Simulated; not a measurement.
Start of a relaxation of (CdS)2/(HgSe)12 zinc blende (001) superlattice on HgSe (CdS held in this type, which need not be the stable form):

```yaml
crystal:
  lattice:
    - [4.42790, 0.00000, 0.00000]
    - [0.00000, 4.42790, 0.00000]
    - [0.00000, 0.00000, 43.22467]
  atoms:
    - { symbol: Cd, position: [0.00000, 0.00000, 0.00000] }
    - { symbol: S, position: [0.50000, 0.00000, 0.03286] }
    - { symbol: Cd, position: [0.50000, 0.50000, 0.06572] }
    - { symbol: S, position: [0.00000, 0.50000, 0.09858] }
    - { symbol: Hg, position: [0.00000, 0.00000, 0.13310] }
    - { symbol: Se, position: [0.50000, 0.00000, 0.16929] }
    - { symbol: Hg, position: [0.50000, 0.50000, 0.20548] }
    - { symbol: Se, position: [0.00000, 0.50000, 0.24167] }
    - { symbol: Hg, position: [0.00000, 0.00000, 0.27786] }
    - { symbol: Se, position: [0.50000, 0.00000, 0.31405] }
    - { symbol: Hg, position: [0.50000, 0.50000, 0.35024] }
    - { symbol: Se, position: [0.00000, 0.50000, 0.38643] }
    - { symbol: Hg, position: [0.00000, 0.00000, 0.42262] }
    - { symbol: Se, position: [0.50000, 0.00000, 0.45881] }
    - { symbol: Hg, position: [0.50000, 0.50000, 0.49500] }
    - { symbol: Se, position: [0.00000, 0.50000, 0.53119] }
    - { symbol: Hg, position: [0.00000, 0.00000, 0.56738] }
    - { symbol: Se, position: [0.50000, 0.00000, 0.60357] }
    - { symbol: Hg, position: [0.50000, 0.50000, 0.63976] }
    - { symbol: Se, position: [0.00000, 0.50000, 0.67595] }
    - { symbol: Hg, position: [0.00000, 0.00000, 0.71214] }
    - { symbol: Se, position: [0.50000, 0.00000, 0.74833] }
    - { symbol: Hg, position: [0.50000, 0.50000, 0.78452] }
    - { symbol: Se, position: [0.00000, 0.50000, 0.82071] }
    - { symbol: Hg, position: [0.00000, 0.00000, 0.85690] }
    - { symbol: Se, position: [0.50000, 0.00000, 0.89310] }
    - { symbol: Hg, position: [0.50000, 0.50000, 0.92929] }
    - { symbol: Se, position: [0.00000, 0.50000, 0.96548] }
```

Method: PBE (plane waves to 420 eV, PAW). Scalar-relativistic, without spin–orbit coupling. Its k-point mesh 7×7×1, Fermi–Dirac width 0.01 eV.

Held fixed: cell quantities a, b, angles; free forces relaxed under 0.02 eV/Å.

Task: What does it relax into, and how much energy is released?

Result: The energy falls by 0.033 eV, and the end has space group Pmm2, which the start had and the run cannot lower.

```yaml
crystal:
  lattice:
    - [4.42790, 0.00000, 0.00000]
    - [0.00000, 4.42790, 0.00000]
    - [0.00000, 0.00000, 42.96129]
  atoms:
    - { symbol: Cd, position: [0.00000, 0.00000, 0.00297] }
    - { symbol: S, position: [0.50000, 0.00000, 0.03471] }
    - { symbol: Cd, position: [0.50000, 0.50000, 0.06638] }
    - { symbol: S, position: [0.00000, 0.50000, 0.09793] }
    - { symbol: Hg, position: [0.00000, 0.00000, 0.13072] }
    - { symbol: Se, position: [0.50000, 0.00000, 0.16710] }
    - { symbol: Hg, position: [0.50000, 0.50000, 0.20335] }
    - { symbol: Se, position: [0.00000, 0.50000, 0.23975] }
    - { symbol: Hg, position: [0.00000, 0.00000, 0.27609] }
    - { symbol: Se, position: [0.50000, 0.00000, 0.31253] }
    - { symbol: Hg, position: [0.50000, 0.50000, 0.34890] }
    - { symbol: Se, position: [0.00000, 0.50000, 0.38534] }
    - { symbol: Hg, position: [0.00000, 0.00000, 0.42171] }
    - { symbol: Se, position: [0.50000, 0.00000, 0.45813] }
    - { symbol: Hg, position: [0.50000, 0.50000, 0.49451] }
    - { symbol: Se, position: [0.00000, 0.50000, 0.53089] }
    - { symbol: Hg, position: [0.00000, 0.00000, 0.56728] }
    - { symbol: Se, position: [0.50000, 0.00000, 0.60364] }
    - { symbol: Hg, position: [0.50000, 0.50000, 0.64006] }
    - { symbol: Se, position: [0.00000, 0.50000, 0.67639] }
    - { symbol: Hg, position: [0.00000, 0.00000, 0.71284] }
    - { symbol: Se, position: [0.50000, 0.00000, 0.74917] }
    - { symbol: Hg, position: [0.50000, 0.50000, 0.78566] }
    - { symbol: Se, position: [0.00000, 0.50000, 0.82198] }
    - { symbol: Hg, position: [0.00000, 0.00000, 0.85849] }
    - { symbol: Se, position: [0.50000, 0.00000, 0.89480] }
    - { symbol: Hg, position: [0.50000, 0.50000, 0.93126] }
    - { symbol: Se, position: [0.00000, 0.50000, 0.96750] }
```
